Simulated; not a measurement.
Ni on the Zn site in zinc-blende ZnSe (start: the Zn site; 64-site cell, 2×2×2 shifted sampling). The numbers are results of PBE, PAW (plane waves to 420 eV), not measurements. Total energies of the localised charge states, counted from that of charge +1, and their image corrections (point charge with alignment); the host's valence-band maximum lies at 6.305 eV on the cells' energy zero and its gap is 1.15 eV.

```csv
charge,moment (μB),E − E(first) (eV),correction (eV)
+1,3.0,0.000,0.131
0,2.0,6.562,0.000
```

Q: Derive the transition levels above the valence-band maximum and say which of them are thermodynamic.

A: A level is the Fermi energy at which two charges have equal formation energy: ε(q/q′) = [E(q′) + corr(q′) − E(q) − corr(q)] / (q − q′) − E_VBM.
ε(+1/0) = [(6.562 + 0.000) − (0.000 + 0.131)] / 1 − 6.305 = 0.13 eV
Thermodynamic levels at least 0.1 eV inside the gap: (+1/0) at 0.13 eV. They hold to tenths of an eV in this cell. Charges with a result: +1, 0, −1. Others weren't obtained, and one of them could lie lower, also by skipping a charge. Charge −1 has its level within 0.1 eV of a band edge or past it.
